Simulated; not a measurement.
The reference is K in the bcc (W type) structure (space group Im-3m, No. 229).

```cif
data_K
_chemical_formula_sum 'K1'
_space_group_name_H-M_alt 'P 1'
_space_group_IT_number 1
_cell_length_a 4.51400
_cell_length_b 4.51400
_cell_length_c 4.51400
_cell_angle_alpha 109.471
_cell_angle_beta 109.471
_cell_angle_gamma 109.471
loop_
_space_group_symop_operation_xyz
  'x, y, z'
loop_
_atom_site_label
_atom_site_type_symbol
_atom_site_fract_x
_atom_site_fract_y
_atom_site_fract_z
_atom_site_occupancy
K1 K 0.00000 0.00000 0.00000 1
```

Levels (PAW): PBEsol (420 eV, spin-orbit coupling left out); r2SCAN (500 eV, no spin-orbit coupling).

The geometry is relaxed with PBEsol.

| Quantity | Value |
|---|---|
| PBEsol pressure | 0.0 GPa |

### Question
Predict the pressure from r2SCAN.

### Answer
The pressure goes from zero to 0.3 GPa.

Single points use the geometry relaxed with PBEsol. Their cutoffs differ, which shifts pressures a little. Stability against distortions was not tested.
